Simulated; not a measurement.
## CsSnI3, pressure series

Take CsSnI₃ in the cubic perovskite structure (space group Pm-3m, No. 221; a = 6.224 Å) as the base.

Cell and atoms are relaxed at each pressure.

Method: r2SCAN (plane waves to 500 eV, PAW, no spin-orbit coupling).

Notes on the quantities. enthalpy: H = E + PV relative to the base's energy.

```tsv
case	density	shortest interatomic distance	band gap	enthalpy
base	4.35 g/cm³	3.112 Å	0.46 eV	–
pressure −2 GPa	3.67 g/cm³	3.294 Å	1.14 eV	-0.65 eV/atom
pressure −1 GPa	4.08 g/cm³	3.182 Å	0.76 eV	-0.31 eV/atom
pressure 0.3 GPa	4.43 g/cm³	3.095 Å	0.38 eV	+0.09 eV/atom
pressure 0.7 GPa	4.52 g/cm³	3.074 Å	0.28 eV	+0.21 eV/atom
pressure 1.5 GPa	4.69 g/cm³	3.037 Å	0.09 eV	+0.43 eV/atom
pressure 3 GPa	4.95 g/cm³	2.982 Å	zero	+0.84 eV/atom
pressure 5 GPa	5.25 g/cm³	2.924 Å	zero	+1.36 eV/atom
pressure 7.5 GPa	5.56 g/cm³	2.869 Å	zero	+1.96 eV/atom
pressure 10 GPa	5.83 g/cm³	2.824 Å	zero	+2.54 eV/atom
```

The mesh was chosen for an insulator and is coarse for the gapless case. Spin-orbit coupling, missing from the scalar runs, can matter with I. Load acts through the strain it causes; cell and atoms are relaxed under it. Stability against distortions was not tested. No other phases were tried under pressure. The final runs are not spin-polarised. Many cubic perovskites are stable only at high temperature; tilts and polar distortions were not tested. The zero or small gap of CsSnI3 under pressure 0.7 GPa, CsSnI3 under pressure 1.5 GPa, CsSnI3 under pressure 3 GPa and CsSnI3 under pressure 5 GPa can change with the level of theory.

The program is a quantum-chemistry and plane-wave code.
